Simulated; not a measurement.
H on the 1x1 (110) surface of bcc W, one in a 2x1 cell, energies for each (14.3 Å²). Energies are against ½ H2(g), without zero-point or thermal terms; each row is named by its start.

Calculation: PBE (plane waves to 420 eV, PAW).

Set-up: 9 atoms, 6.6 Å thick at the start under the adsorbate (thin: gaps and levels are the slab's own); mesh 6x12x1; 0.1 eV smearing; dipole correction on; 4 atoms held, the rest relaxed; each run with such symmetry as its start has; no spin, no spin-orbit, no U, no dispersion correction.

A negative adsorption energy means that the adsorbate is more stable on the surface than in its reference. Heights count from the host atoms within 0.3 Å of the top one.

```
starting site            E_ads (eV)  height (Å)  nearest host atom (Å)  bonded to  Δ work function (eV)  lateral drift (Å)
-----------------------  ----------  ----------  ---------------------  ---------  --------------------  -----------------
top W                         -0.05        1.80                 W 1.75          W                  0.86                0.0
hollow W-W-W                    ___        1.08                 W 1.91        3 W                 -0.16                0.1
bridge W-W (span 2.8 Å)         ___        1.38                 W 1.90        2 W                 -0.06                0.0
bridge W-W (span 3.2 Å)         ___        1.04                 W 1.94        4 W                 -0.21                0.0
```

Question: Fill in the missing entries.

Answer: 
- hollow W-W-W, E_ads (eV): -0.79
- bridge W-W (span 2.8 Å), E_ads (eV): -0.74
- bridge W-W (span 3.2 Å), E_ads (eV): -0.55
